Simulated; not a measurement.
Consider PbTiO$_{3}$ in the cubic perovskite structure (space group Pm-3m, No. 221; a = 3.9664 Å).

(Cell as relaxed with PBE.)

Levels (PAW): PBE (420 eV, no SOC); r2SCAN (500 eV, without spin-orbit coupling).

Each level relaxes its own structure.

```json
[
 {"base": "volume per atom", "PBE": "12.48 Å³", "r2SCAN": "12.19 Å³"},
 {"base": "lattice parameter a", "PBE": "3.966 Å", "r2SCAN": "3.935 Å"},
 {"base": "band gap", "PBE": "1.66 eV", "r2SCAN": "1.92 eV"}
]
```

It is then changed as follows: electrons 3.0×10^21 cm⁻³, on a uniform background at fixed cell.

| quantity | PBE | r2SCAN |
|---|---|---|
| gap between the host's bands | 1.96 eV | (withheld) |
| gap character | indirect, X → Γ | (withheld) |
| Fermi level relative to the doped band's edge (positive inside the band; to 0.05 eV) | +0.15 eV | (withheld) |

**Question.** Predict the r2SCAN column.

**Answer.** 
- gap between the host's bands, r2SCAN: 2.24 eV
- gap character, r2SCAN: indirect, X → Γ
- Fermi level relative to the doped band's edge (positive inside the band; to 0.05 eV), r2SCAN: +0.15 eV

PBE's gap between the host's bands lies 0.28 eV below r2SCAN's; the two agree on the gap character and Fermi level from band edge. Neither level is exact; r2SCAN is the comparison here, not a measurement.

Charged cell with a jellium background: band edges are those of the host's band count, energies are not comparable with the neutral cell, and many-body gap narrowing is missing. With Pb present, leaving out spin-orbit coupling can change the band edges. Stability against distortions was not tested. The final runs are not spin-polarised. Many cubic perovskites are stable only at high temperature; tilts and polar distortions were not tested. This is not the structure that PbTiO3 has at room temperature and ambient pressure.
